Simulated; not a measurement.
Results of PBE (plane waves, PAW) for rock-salt LaS.

Run with plane-wave cutoff 500 eV, scalar-relativistic PAW data made under PBE.

Computed at the level's own relaxed cell.

Q: What does this level give for the equilibrium volume per atom and lattice parameter a?

A: 
* **equilibrium volume per atom**: 25.44 Å³/atom
* **lattice parameter a**: 5.882 Å

Note: the relaxation could not lower the start's symmetry, so the cell can be a saddle point above a distorted one.

Spin–orbit coupling is not included.

Computed values are for the static lattice.

Cost on a shared machine: around 11 core-seconds (rough).
